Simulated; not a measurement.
An input (DFT with r2SCAN, PAW potentials and a 500 eV plane-wave cutoff, no spin-orbit coupling, earlier PAW set):

Input:
```yaml
crystal:
  lattice:
    - [0, 2.1641837921, 2.1641837921]
    - [2.1641837921, 0, 2.1641837921]
    - [2.1641837921, 2.1641837921, 0]
  atoms:
    - { symbol: N, position: [0, 0, 0] }
    - { symbol: Nb, position: [0.5, 0.5, 0.5] }
basis: { ecutwfc: 500, ecutrho_ratio: 4, xc_grid: 4, fft_grid_basis: typed }
kpoints: { mp_grid: { grid: [23, 23, 23] } }
hamiltonian:
  xc: r2scan
  dispersion: none
  pseudopotentials: { paw: { folder: ./paw }, kind: paw }
scf: { occupations: { method: fermi_dirac, width: 0.1 }, convergence: { dr2_threshold: 0.0000000002 } }
relax: { f_tol: 0.005, max_steps: 50 }
output: { forces: true, stress: true }
checkpoint: { write: state.ck, write_every: 1000 }
```

Q: Which symmetry and how many k-points will the program report, and about how many plane waves at Γ?

A: Space group Fm-3m (ITA 225) with 48 operations, k-points 364 of 12167, and 531 plane waves at Γ.

Q: And the final pressure?

A: 21.01 GPa (compression positive).

The cells carry an imposed strain or load. No phonon test of stability was made. All final runs are without spin polarisation. The cell was made from NbN in the rock salt structure (space group Fm-3m, No. 225) by this change: isotropic strain −1.90 %.
